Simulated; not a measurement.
## Worked example: self-consistent single point of LaB6 (P4mm, 7 atoms in the cell) in the unnamed code

Computed with PBE (plane waves, PAW; the unnamed code).

The input file:

Unnamed-code input:
```yaml
# LaB6
crystal:
  lattice:
    - [4.147520, 0.000000, 0.000000]
    - [0.000000, 4.147520, 0.000000]
    - [0.000000, 0.000000, 4.147520]
  atoms:
    - { symbol: La, position: [0.000000, 0.000000, 0.012055] }
    - { symbol: B, position: [0.801000, 0.500000, 0.500000] }
    - { symbol: B, position: [0.500000, 0.199000, 0.500000] }
    - { symbol: B, position: [0.500000, 0.801000, 0.500000] }
    - { symbol: B, position: [0.199000, 0.500000, 0.500000] }
    - { symbol: B, position: [0.500000, 0.500000, 0.801000] }
    - { symbol: B, position: [0.500000, 0.500000, 0.199000] }
basis:
  ecutwfc: 420.0 eV
kpoints:
  mp_grid: { grid: [8, 8, 8] }
hamiltonian:
  xc: pbe
  pseudopotentials: { kind: paw }
scf:
  occupations: { method: fermi_dirac, width: 0.1 eV }
output:
  forces: true
  eigenvalues: true
  stress: true
```

The program printed (abridged):

```
WARN dft: RAYON_NUM_THREADS=1 ignored (pool sized by the plan → 1); use --threads N
Pseudopotentials: kind: paw
Pseudopotential: La, paw, valence charge 11
Pseudopotential: B, paw, valence charge 3
Crystal: 7 atoms, lattice volume = 71.345 Å³
Basis set: ecut = 420 eV, 1365 PW (Γ), exchange–correlation on 60×60×60 points (8 copies of the dense FFT grid, shifted against one another)
Bands: 22, of which v1, the nominal top of the filled ones, is band 15 counted from 1 (14 counted from 0)
Symmetry: 8 space group operations
Space group: P4mm (ITA 99), of the structure as read, at distance tolerance 4.1e-5 Å
k-points: 75 of 512 (time reversal used)
Initial density: superposition of atomic densities (neutral atoms: chi_scale 0, normalization atom), corrected by the library's trained network
Initial wavefunctions: pseudopotential atomic-orbital guess
Eigensolver: davidson
Functional: x = pbe(κ = 0.804, μ = 0.2195149727645171), c = pbe(β = 0.06672455060314922)
SCF iter   1: F=—  HF=-7189.518032 eV  |F-HF|=—  |Δ(HF+E_count)|=         —  Δρ=3.83e-3  dr2=1.10e-2  ethr=1.77e-3  ⟨swp⟩=4.7  Hψ=7498  notcnv=0
all-band conjugate gradients solve this SCF's bands
preconditioner: auto → Kerker (q_TF=auto, 2.348 Å⁻¹)
SCF iter   2: F=—  HF=-7189.514898 eV  |F-HF|=—  |Δ(HF+E_count)|=   3.13e-3  Δρ=1.69e-3  dr2=1.94e-3  ethr=3.78e-5  ⟨swp⟩=2.5  Hψ=3699  notcnv=0
SCF iter   3: F=—  HF=-7189.514424 eV  |F-HF|=—  |Δ(HF+E_count)|=   4.74e-4  Δρ=4.01e-4  dr2=1.36e-4  ethr=6.68e-6  ⟨swp⟩=2.0  Hψ=3209  notcnv=0
SCF iter   4: F=—  HF=-7189.514423 eV  |F-HF|=—  |Δ(HF+E_count)|=   6.85e-7  Δρ=7.24e-5  dr2=3.80e-6  ethr=4.70e-7  ⟨swp⟩=2.3  Hψ=2410  notcnv=0
SCF iter   5: F=—  HF=-7189.514438 eV  |F-HF|=—  |Δ(HF+E_count)|=   1.47e-5  Δρ=2.07e-5  dr2=3.96e-7  ethr=1.31e-8  ⟨swp⟩=2.4  Hψ=2754  notcnv=0
SCF iter   6: F=-7189.514438 eV  HF=-7189.514438 eV  |F-HF|=3.12e-9  |Δ(HF+E_count)|=   1.65e-7  Δρ=4.07e-6  dr2=8.77e-9  ethr=3.45e-10  ⟨swp⟩=6.0  Hψ=7342  notcnv=0
SCF 1 converged in 6 iterations: F = -7189.514438 eV  dr2 = 8.77e-9
SCF converged after 6 iterations
Free energy (F): -7189.514438 eV
Harris-Foulkes:  -7189.514438 eV  (|F-HF|=3.12e-9)
Internal energy: -7189.488353 eV  (E = F + TS)
E sigma→0 (E₀):  -7189.501396 eV
Entropy (-TS):   -0.026085 eV (-3.726 meV/atom)
Fermi energy:    12.136843 eV
--- Per-component energies (eV) ---
  E_band       = 50.228587
  E_kinetic    = 493.093055
  E_local      = -383.915936  (includes V_loc(G=0)·N_el)
  E_nonlocal   = 166.137906
  E_hartree    = 118.568800
  E_xc         = -335.369188
  E_vxc        = -380.671582  (∫ρ·V_xc dr)
  E_paw        = -5889.781300  (= ΣΔE_a)
  E_vpaw       = -81.553533  (= ΣTr[D̂ρ^β])
  E_aug_tail   = -0.000016  (compensation charges beyond the density's cutoff)
  E_ewald      = -1358.221675
  E_smearing   = -0.026085  (= −TS)
  E_closure    = -0.000000  (closes the sum)
  Σ components = -7189.514438   (vs F -7189.514438, Δ=0.00e0)
--- Forces (eV/Å), atoms counted from 1 ---
  atom   1  La     0.00000000     0.00000000    -0.27840776
  atom   2  B     -0.20131018     0.00000000     0.06293975
  atom   3  B      0.00000000     0.20131018     0.06293975
  atom   4  B      0.00000000    -0.20131018     0.06293975
  atom   5  B      0.20131018     0.00000000     0.06293975
  atom   6  B      0.00000000     0.00000000    -0.18051429
  atom   7  B     -0.00000000     0.00000000     0.20716387
  max |Σ_I F_I| component: 7.96e-7 eV/Å
--- Stress (GPa, compression-positive) ---
        0.853807       0.000000       0.000000
        0.000000       0.853807       0.000000
        0.000000       0.000000       0.908483
  P = ⅓ Tr σ = 0.8720 GPa (8.720 kbar)
  The stress holds the Pulay correction. Without it, at fixed plane waves, as pw.x and ABINIT print it: P = 0.6214 GPa
--- Band table (eV; the first three rows and the last of 75) ---
  k-point 0: bands = ["-20.8308", "-4.5690", "-4.5668", "-4.5668", "-3.3225", "4.2820", "4.6675", "4.6747", "4.6747", "5.1869", "5.2000", "10.3554", "10.3633", "10.3633", "12.3694", "12.3694", "12.3742", "13.7043", "13.7049", "13.9932", "14.1682", "14.1682"]
  k-point 1: bands = ["-20.8271", "-4.7338", "-4.5548", "-4.5548", "-3.1478", "3.4641", "4.6657", "4.6657", "4.7747", "5.2484", "6.1352", "9.9328", "9.9328", "10.4051", "11.6998", "12.8457", "12.8457", "13.7342", "14.0096", "14.0139", "14.1868", "14.1868"]
  k-point 2: bands = ["-20.8182", "-5.0377", "-4.5253", "-4.5253", "-2.8033", "2.5047", "4.6392", "4.6392", "5.0277", "5.4114", "7.4216", "9.2995", "9.2995", "10.5327", "10.7186", "13.4519", "13.4519", "13.7426", "14.0861", "14.1848", "14.2401", "14.2401"]
  k-point 74: bands = ["-20.7581", "-4.8533", "-4.8533", "-4.8523", "-2.4558", "2.1526", "2.1533", "2.1533", "7.4909", "7.4909", "7.4919", "9.7978", "9.7978", "9.7999", "13.6477", "13.9111", "13.9138", "13.9138", "13.9307", "13.9315", "13.9315", "16.5677"]
```

The run converged in 6 iterations.

The starting cell has typed, rounded lattice constants, without a prior relaxation at this level. Its lattice was rescaled by up to half a per cent. One atom was moved a little off its site on purpose. The unnamed code's pressure includes its estimate of the finite-basis (Pulay) stress.
